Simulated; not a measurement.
Cu3N (space group Pm-3m, No. 221)

Cu3N is modelled in the cubic space group Pm-3m (No. 221), Pearson symbol cP4. Conventional cell: a = b = c = 3.765 Å, α = β = γ = 90.00°. N on 1a is surrounded by 6 Cu at 1.882 Å (octahedral). Cu on 3d sees 2 N at 1.882 Å and 8 Cu at 2.662 Å. (Neighbours: up to the widest gap in distance over summed covalent radii, below 1.35, at either atom; far metal-metal contacts left out.)

All numbers come from PBEsol (PAW; 420 eV plane waves; without spin-orbit coupling). Settings: 12×12×12 k-points, 0.05 eV Fermi–Dirac smearing.

```yaml
volume_per_atom: 13.34 Å³
density: 6.37 g/cm³
band_gap: zero
Lowest conduction-band minima above the VBM: M along ⟨110⟩ 0.02 eV; Γ 1.10 eV
total_energy: -5035.918 eV/atom (σ→0; compares only within this code and set-up)
```

Whether these cells are dynamically stable was not tested. All final runs are without spin polarisation. Gaps under 0.05 eV, about the width of the smearing, are given as zero. The zero or small gap of Cu3N can change with the level of theory.
